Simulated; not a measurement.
The structure below was relaxed with r2SCAN, spin-orbit coupling left out.

```
CELL_PARAMETERS angstrom
      4.15917     0.00000     0.00000
      0.00000     4.15917     0.00000
      0.00000     0.00000     4.15917
ATOMIC_POSITIONS crystal
  Al 0.00000 0.50000 0.50000
  Al 0.50000 0.50000 0.00000
  Al 0.50000 0.00000 0.50000
  Lu 0.00000 0.00000 0.00000
```

Question: Find the space group and the Wyckoff positions.

Answer: Space group Pm-3m (No. 221); a = b = c = 4.1592 Å, α = β = γ = 90.00°

```
atom  site  symmetry       x       y       z
----  ----  --------  ------  ------  ------
Al      3c    4/mm.m  0.0000  0.5000  0.5000
Lu      1a      m-3m  0.0000  0.0000  0.0000
```

Swap products start from the parent's structure and symmetry; they can be hypothetical, and stability was not tested.
